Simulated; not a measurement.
P: isotropic strain +0.83 %

Base system: P (space group Cmce, No. 64; a = 3.351 Å, b = 9.888 Å, c = 3.820 Å; layered, stacked along the Cartesian y axis; relaxed with 0.1 eV smearing). This is black phosphorus, in reality a semiconductor. At this level its cell contracts strongly on relaxation (c from a starting 4.38 Å to 3.82 Å) and has no gap, so the values below describe this over-compact, gapless state.

Modification: the cell is scaled by 1.0083 in all directions, atoms relaxed at fixed cell.

Level of theory: DFT with PBEsol-D3(BJ), PAW potentials and a 420 eV plane-wave cutoff, no spin-orbit coupling. Γ-centred 18×18×15 mesh, Fermi–Dirac width 0.1 eV.

```json
[
 {"quantity": "volume per atom", "base": "15.82 Å³", "changed": "16.22 Å³", "shift": "+0.40 Å³"},
 {"quantity": "space group", "base": "Cmce (No. 64)", "changed": "Cmce (No. 64)", "shift": "–"},
 {"quantity": "shortest interatomic distance", "base": "2.235 Å", "changed": "2.242 Å", "shift": "+0.007 Å"},
 {"quantity": "energy relative to the base (free energy F)", "base": "0 meV/atom", "changed": "+1.6 meV/atom", "shift": "+1.6 meV/atom"},
 {"quantity": "pressure (mean of the normal stresses, compression positive)", "base": "0.0 GPa", "changed": "-1.3 GPa", "shift": "-1.3 GPa"},
 {"quantity": "band gap", "base": "zero", "changed": "zero", "shift": "–"},
 {"quantity": "largest internal atomic displacement", "base": "–", "changed": "0.014 Å", "shift": "–"}
]
```

Cost of the whole job for the changed cell (relaxation, final SCF and bands): about 2.3 core-minutes (a rough figure).

Stability against distortions was not tested.
